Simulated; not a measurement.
**CaB6 with two functionals**

Base system: CaB6 (space group Pm-3m, No. 221; a = 4.148 Å).

(Cell as relaxed with PBE.)

Levels (PAW): PBE (420 eV, no spin-orbit coupling); PBEsol (420 eV, no spin-orbit coupling).

Each level relaxes its own structure.

| quantity | PBE | PBEsol |
|---|---|---|
| volume per atom | 10.19 Å³ | 10.04 Å³ |
| lattice parameter a | 4.148 Å | 4.127 Å |
| band gap | zero | zero |

PBE's volume per atom lies 0.15 Å³ above PBEsol's (1.5 %); PBE's lattice parameter a lies 0.021 Å above PBEsol's (0.5 %); the two agree on the band gap. Neither level is exact; PBEsol is the comparison here, not a measurement.

No phonon test of stability was made. The final runs are not spin-polarised. Gaps under 0.05 eV, about the width of the smearing, are given as zero. A zero or small gap of CaB6 can be the functional's error rather than a property of the material.
